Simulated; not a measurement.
Base system: Sr in the fcc (Cu type) structure (space group Fm-3m, No. 225; a = 5.9225 Å).

It is then changed as follows: Ba takes the place of Sr on all its sites; the structure is relaxed again.

Levels (PAW): PBEsol (420 eV, scalar-relativistic without spin-orbit coupling); r2SCAN (500 eV, scalar-relativistic without spin-orbit coupling).

The geometry is relaxed with PBEsol.

```
Property           Value
---------------  -------
PBEsol pressure  0.0 GPa
```

Task: What does r2SCAN give at this geometry for the pressure?

Result: The pressure goes from zero to 1.2 GPa.

Single points use the geometry relaxed with PBEsol. Their cutoffs differ, which shifts pressures a little. Whether these cells are dynamically stable was not tested. For Ba in this form, whether it has been made was not checked. This is not the structure that Ba has at room temperature and ambient pressure.
